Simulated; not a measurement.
Take V₃Si in the A15 (Cr3Si type) structure (space group Pm-3n, No. 223; a = 4.650 Å) as the base.

Structures relaxed with PBEsol (plane waves to 420 eV, PAW, spin-orbit coupling left out), earlier PAW set.

Base:

Simulated powder pattern, Cu Kα1, λ = 1.54056 Å (kinematic, ideal powder, no thermal factors, no anomalous dispersion; the 10 strongest lines at most, above 2 %, up to 2θ = 90°):

```tsv
2θ (°)	I/Imax (%)	hkl
27.10	8.8	(110)
38.70	22	(200)
43.48	100	(210)
47.88	46	(211)
70.04	9.8	(222)
73.35	18	(320)
76.61	20	(321)
83.00	10	(400)
```

Now apply this change: an isotropic linear strain of −5.29 %, atoms relaxed at fixed cell.

After the change:

Simulated powder pattern, Cu Kα1, λ = 1.54056 Å (kinematic, ideal powder, no thermal factors, no anomalous dispersion; the 10 strongest lines at most, above 2 %, up to 2θ = 90°):

```tsv
2θ (°)	d (Å)	I/Imax (%)	hkl
28.64	3.114	9.1	(110)
40.95	2.202	22	(200)
46.05	1.969	100	(210)
50.74	1.798	46	(211)
74.59	1.271	9.5	(222)
78.20	1.221	17	(320)
81.76	1.177	21	(321)
88.80	1.101	10	(400)
```

The indices refer to the base's conventional cell; one index is shown for lines that coincide.

Stability against distortions was not tested. Starting moments died away, wholly or in part, for the base; another magnetic solution may exist. All final runs are without spin polarisation.

The program is a code for electronic structure.
